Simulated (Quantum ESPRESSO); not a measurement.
Worked example: self-consistent single point of BC7 (P-43m, 8 atoms in the cell) in Quantum ESPRESSO

Computed with LDA (PZ), GBRV 1.5 ultrasoft (LDA) pseudopotentials (plane waves; Quantum ESPRESSO).

Input:

```fortran
&control
  calculation = 'scf'
  prefix = 'bc7'
  outdir = './tmp'
  pseudo_dir = './'
  tprnfor = .true.
  tstress = .true.
/
&system
  ibrav = 0
  nat = 8
  ntyp = 2
  ecutwfc = 40
  ecutrho = 200
  occupations = 'smearing'
  smearing = 'mp'
  degauss = 0.0147
/
&electrons
  conv_thr = 1e-10
  mixing_beta = 0.3
/
ATOMIC_SPECIES
B     10.8100  b_lda_v1.4.uspp.F.UPF
C     12.0110  c_lda_v1.2.uspp.F.UPF
CELL_PARAMETERS angstrom
   3.6201500000     0.0000000000     0.0000000000
   0.0000000000     3.6201500000     0.0000000000
   0.0000000000     0.0000000000     3.6201500000
ATOMIC_POSITIONS alat
B     0.0000000000    0.0000000000    0.0000000000
C     0.0000000000    0.5000000000    0.5000000000
C     0.5000000000    0.0000000000    0.5000000000
C     0.5000000000    0.5000000000    0.0000000000
C     0.7452200000    0.7452200000    0.2547800000
C     0.7452200000    0.2547800000    0.7452200000
C     0.2547800000    0.2547800000    0.2547800000
C     0.2547800000    0.7452200000    0.7452200000
K_POINTS automatic
7 7 7  0 0 0
```

Output (repeated stretches shortened):

```
     Message from routine setup:
     using ibrav=0 with symmetry is DISCOURAGED, use correct ibrav instead
     G-vector sticks info
     --------------------
     sticks:   dense  smooth     PW     G-vecs:    dense   smooth      PW
     Sum         749     593    185                15419    11019    1863

     bravais-lattice index     =            0
     lattice parameter (alat)  =       6.8411  a.u.
     unit-cell volume          =     320.1668 (a.u.)^3
     number of atoms/cell      =            8
     number of atomic types    =            2
     number of electrons       =        31.00
     number of Kohn-Sham states=           20
     kinetic-energy cutoff     =      40.0000  Ry
     charge density cutoff     =     200.0000  Ry
     scf convergence threshold =      1.0E-10
     mixing beta               =       0.3000
     number of iterations used =            8  plain     mixing
     Exchange-correlation= SLA  PZ   NOGX NOGC
                           (   1   1   0   0   0   0   0)

     crystal axes: (cart. coord. in units of alat)
               a(1) = (   1.000000   0.000000   0.000000 )
               a(2) = (   0.000000   1.000000   0.000000 )
               a(3) = (   0.000000   0.000000   1.000000 )

     reciprocal axes: (cart. coord. in units 2 pi/alat)
               b(1) = (  1.000000  0.000000  0.000000 )
               b(2) = (  0.000000  1.000000  0.000000 )
               b(3) = (  0.000000  0.000000  1.000000 )

     ./b_lda_v1.4.uspp.F.UPF
     Pseudo is Ultrasoft + core correction, Zval =  3.0
     Using radial grid of  781 points,  4 beta functions with:
     Q(r) pseudized with  8 coefficients,  rinner =    1.100   1.100   1.100

     ./c_lda_v1.2.uspp.F.UPF
     Pseudo is Ultrasoft + core correction, Zval =  4.0
     Using radial grid of  721 points,  4 beta functions with:
     Q(r) pseudized with  8 coefficients,  rinner =    1.100   1.100   1.100

     atomic species   valence    mass     pseudopotential
     B                 3.00    10.81000     B ( 1.00)
     C                 4.00    12.01100     C ( 1.00)

     24 Sym. Ops. (no inversion) found

   Cartesian axes

     site n.     atom                  positions (alat units)
         1        B      tau(   1) = (   0.0000000   0.0000000   0.0000000  )
         2        C      tau(   2) = (   0.0000000   0.5000000   0.5000000  )
         3        C      tau(   3) = (   0.5000000   0.0000000   0.5000000  )
         4        C      tau(   4) = (   0.5000000   0.5000000   0.0000000  )
         5        C      tau(   5) = (   0.7452200   0.7452200   0.2547800  )
         6        C      tau(   6) = (   0.7452200   0.2547800   0.7452200  )
         7        C      tau(   7) = (   0.2547800   0.2547800   0.2547800  )
         8        C      tau(   8) = (   0.2547800   0.7452200   0.7452200  )

     number of k points=    20  Methfessel-Paxton smearing, width (Ry)=  0.0147
                       cart. coord. in units 2pi/alat
        k(    1) = (   0.0000000   0.0000000   0.0000000), wk =   0.0058309
        k(    2) = (   0.0000000   0.0000000   0.1428571), wk =   0.0349854
        k(    3) = (   0.0000000   0.0000000   0.2857143), wk =   0.0349854
   [... 17 lines left out ...]

     Dense  grid:    15419 G-vectors     FFT dimensions: (  32,  32,  32)

     Smooth grid:    11019 G-vectors     FFT dimensions: (  27,  27,  27)

     Initial potential from superposition of free atoms

     starting charge      30.9995, renormalised to      31.0000

     Self-consistent Calculation

     iteration #  1     ecut=    40.00 Ry     beta= 0.30
     Davidson diagonalization with overlap
     ethr =  1.00E-02,  avg # of iterations =  2.5

     total energy              =     -87.04838115 Ry
     estimated scf accuracy    <       0.47290471 Ry

     iteration #  2     ecut=    40.00 Ry     beta= 0.30
     Davidson diagonalization with overlap
     ethr =  1.53E-03,  avg # of iterations =  1.2
     Minimization algorithm failed to find Fermi energy: reverting to bisection
     Possible cause: smearing is larger than the electronic band-gap.

     total energy              =     -86.97034502 Ry
     estimated scf accuracy    <       0.17177881 Ry

     iteration #  3     ecut=    40.00 Ry     beta= 0.30
     Davidson diagonalization with overlap
     ethr =  5.54E-04,  avg # of iterations =  4.0
     Minimization algorithm failed to find Fermi energy: reverting to bisection
     Possible cause: smearing is larger than the electronic band-gap.

     total energy              =     -86.98587008 Ry
     estimated scf accuracy    <       0.00646966 Ry

   [... 9 blocks of this kind left out ...]

     iteration # 13     ecut=    40.00 Ry     beta= 0.30
     Davidson diagonalization with overlap
     ethr =  1.31E-11,  avg # of iterations =  1.8

     total energy              =     -86.98742317 Ry
     estimated scf accuracy    <          2.9E-10 Ry

     iteration # 14     ecut=    40.00 Ry     beta= 0.30
     Davidson diagonalization with overlap
     ethr =  9.48E-13,  avg # of iterations =  2.0

     End of self-consistent calculation

          k = 0.0000 0.0000 0.0000 (  1357 PWs)   bands (ev):

    -8.2988  -0.4171  -0.4171  -0.0176  -0.0176  -0.0176   2.8933   5.9308
     5.9308   5.9308   6.8892   6.8892   6.8892  12.7541  12.7541  12.7541
    16.7091  16.7091  16.7092  16.9906

          k = 0.0000 0.0000 0.1429 (  1362 PWs)   bands (ev):

    -8.1233  -2.0819  -0.3112   0.0943   0.0943   1.2542   3.6045   5.5773
     5.7505   5.7505   6.4917   6.8476   6.8476  12.0990  12.0990  12.3366
    16.4771  17.4467  17.4467  17.5227

   [... 18 blocks of this kind left out ...]

     the Fermi energy is    11.0215 ev

!    total energy              =     -86.98742317 Ry
     estimated scf accuracy    <          7.0E-11 Ry
     smearing contrib. (-TS)   =       0.00017301 Ry
     internal energy E=F+TS    =     -86.98759618 Ry

     The total energy is F=E-TS. E is the sum of the following terms:
     one-electron contribution =      28.75526565 Ry
     hartree contribution      =       7.50602390 Ry
     xc contribution           =     -28.53020929 Ry
     ewald contribution        =     -94.71867644 Ry

     convergence has been achieved in  14 iterations

     Forces acting on atoms (cartesian axes, Ry/au):

     atom    1 type  1   force =     0.00000000    0.00000000    0.00000000
     atom    2 type  2   force =     0.00000000    0.00000000    0.00000000
     atom    3 type  2   force =     0.00000000    0.00000000    0.00000000
     atom    4 type  2   force =     0.00000000    0.00000000    0.00000000
     atom    5 type  2   force =    -0.00215901   -0.00215901    0.00215901
     atom    6 type  2   force =    -0.00215901    0.00215901   -0.00215901
     atom    7 type  2   force =     0.00215901    0.00215901    0.00215901
     atom    8 type  2   force =     0.00215901   -0.00215901   -0.00215901

     Total force =     0.007479     Total SCF correction =     0.000008

          total   stress  (Ry/bohr**3)                   (kbar)     P=     -138.65
  -0.00094253   0.00000000   0.00000000         -138.65        0.00        0.00
   0.00000000  -0.00094253   0.00000000            0.00     -138.65        0.00
   0.00000000   0.00000000  -0.00094253            0.00        0.00     -138.65

   JOB DONE.
```

The run converged in 14 iterations.

The starting cell comes from a database of computed structures (which also holds hypothetical and non-ambient phases and stackings), without a prior relaxation at this level. With a pressure of about -14 GPa the cell is away from its equilibrium volume at this level.
